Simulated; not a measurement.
System: SrBrF (P4/nmm, No. 129, 6 atoms in the cell; start mp-23024). Method: PBEsol (plane waves, PAW).

Numerical settings: plane-wave cutoff 500 eV, 10×10×6 k mesh (along the axes of the cell as run), Fermi–Dirac smearing 0.05 eV, scalar-relativistic PAW data made under PBE.

Cell (relaxed at this level):

```yaml
crystal:
  lattice:
    - [4.17556, 0.00000, 0.00000]
    - [0.00000, 4.17556, 0.00000]
    - [0.00000, 0.00000, 7.30181]
  atoms:
    - { symbol: Sr, position: [0.00000, 0.50000, 0.81440] }
    - { symbol: Sr, position: [0.50000, 0.00000, 0.18560] }
    - { symbol: Br, position: [0.50000, 0.00000, 0.64641] }
    - { symbol: Br, position: [0.00000, 0.50000, 0.35359] }
    - { symbol: F, position: [0.50000, 0.50000, 0.00000] }
    - { symbol: F, position: [0.00000, 0.00000, 0.00000] }
```

Q: What does this level give for the band gap?

A: 
- band gap = 5.04 eV (on the SCF k mesh)

Note: the relaxation could not lower the start's symmetry, so the cell can be a saddle point above a distorted one.

Spin–orbit coupling is not included.

Computed values are for the static lattice.

It cost very roughly 100 core-seconds of CPU time.

A start named mp-… is a Materials Project structure, which need not be a measured phase.

The program is an electronic-structure code.
